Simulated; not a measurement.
Here is the system:

```yaml
crystal:
  lattice:
    - [4.04566, 0.00000, 0.00000]
    - [0.00000, 4.04566, 0.00000]
    - [2.02283, -2.02283, 2.80998]
  atoms:
    - { symbol: Te, position: [0.25000, 0.25000, 0.50000] }
    - { symbol: Be, position: [0.00000, 0.00000, 0.00000] }
```

No spin polarisation.

Calculations: unnamed code, PBE, PAW, cutoff 420 eV, no spin-orbit coupling. k-mesh 10×10×10 (Γ-centred); smearing 0.05 eV (Fermi–Dirac).

Task: What mean in-plane stress (compression positive) does the calculation give?

Result: -1.0 GPa.

Task: Estimate the electron mass.

Result: 2.1 mₑ along k, 0.27 mₑ across (at X).

With Te present, leaving out spin-orbit coupling can change the band edges. The levels and masses belong to the bands next to the band gap. The cells carry an imposed strain or load. Effective masses come from finite differences of ±0.01 Å⁻¹. Along k means along the line from Γ to the band edge. Stability against distortions was not tested. The cell was made from BeTe in the zinc blende structure (space group F-43m, No. 216) by this change: biaxial strain +1.02 %, plane normal [001], relaxed out of plane.
